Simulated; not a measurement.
**PtS2 under a change: pressure −2 GPa**

Consider PtS2 in the CdI2 type structure (space group P-3m1, No. 164; a = 3.560 Å, c = 4.384 Å; layered).

The change: hydrostatic tension (pressure −2 GPa).

Computed with plane-wave PAW DFT at the PBEsol-D3(BJ) level (unnamed code 420 eV), spin-orbit coupling left out. Settings: 15×15×11 k-points, 0.05 eV Fermi–Dirac smearing.

The volume per atom rises by 0.52 Å³ to 16.56 Å³ and the lattice parameter a grows by 0.010 Å to 3.570 Å. The c/a ratio grows by 0.029 (1.232 → 1.261) and the shortest interatomic distance goes up by 0.0063 Å, from 2.374 Å to 2.381 Å. The band gap stays zero.

Cost of the whole job for the changed cell (relaxation, final SCF and bands): very roughly 70 core-seconds.

With Pt present, leaving out spin-orbit coupling can change the band edges. Load acts through the strain it causes; cell and atoms are relaxed under it. No phonon test of stability was made. The final runs are not spin-polarised. At this level the layers of PtS2 are pulled much too close together: c comes out far shorter than in the real crystal, which is a semiconductor. The zero gap and the response to tension belong to this over-bound structure.
